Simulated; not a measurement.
Starting structure for a constructed model of the (0001) surface of hcp Zr, a pseudomorphic layer of Fe in the host's stacking (bottom of the slab: a bare face, its two planes held).

```xyz
7
Lattice="3.2325 0.0000 0.0000 -1.6162 2.7994 0.0000 0.0000 0.0000 32.0000" Properties=species:S:1:pos:R:3 pbc="T T T"
Zr     1.6162     0.9331     8.2439
Zr     0.0000     1.8663    10.8289
Zr     1.6162     0.9331    13.4139
Zr     0.0000     1.8663    15.9990
Zr     1.6162     0.9331    18.5840
Zr     0.0000     1.8663    21.1690
Fe     1.6162     0.9331    23.7561
```

Computed with PBE (plane waves to 420 eV, PAW).

Model: 7-atom slab, 15.5 Å thick at the start, 13x13x1 mesh, Fermi-Dirac 0.1 eV, dipole correction, 2 atoms held, the rest relaxed; start symmetry kept, larger cells not searched; spin-polarised, no spin-orbit, no U. Held atoms (counted from 1): 1, 2.

Question: Which atoms move most when this structure relaxes, how far, and what energy is gained?

Answer: the energy falls by 0.58 eV. The run ends with a moment of 2.3 μB a cell. It is one candidate, not shown to be the stable structure of the face. Moves over a fifth of the largest (Å, atoms counted from 1):

```json
[
 {"atom": "Fe7", "Δx": "0.00", "Δy": "0.00", "Δz": "-0.63"}
]
```

Path of the relaxation:

```
step  E − E_final (eV)  largest force component (eV/Å)
----  ----------------  ------------------------------
1                0.578                           1.179
2                0.237                           0.980
3                0.033                           0.354
4                0.007                           0.096
5                0.000                           0.013
6                0.000                           0.013
7                0.000                           0.001
```
